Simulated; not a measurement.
Start from HfN in the rock salt structure (space group Fm-3m, No. 225; relaxed with 0.1 eV smearing).

```
CELL_PARAMETERS angstrom
      0.00000     2.27408     2.27408
      2.27408     0.00000     2.27408
      2.27408     2.27408     0.00000
ATOMIC_POSITIONS crystal
  Hf 0.00000 0.00000 0.00000
  N  0.50000 0.50000 0.50000
```

Cartesian axes are those of the cell as printed.

Method: plane-wave PAW DFT at the PBE level (unnamed code 420 eV), no SOC.

One thing is altered: compressive biaxial strain of 2.50 % in the plane normal to [001], as in epitaxy on a mismatched substrate; the out-of-plane cell vector and the atoms relax.

Task: What does the calculation give for the energy relative to the base after the change?

Result: The energy increases by 32 meV/atom.

Task: Estimate the effect on the in-plane stress.

Result: The mean in-plane stress (compression positive) amounts to +18.8 GPa.

Stability against distortions was not tested. The final runs are not spin-polarised. An odd electron count without spin: HfN.
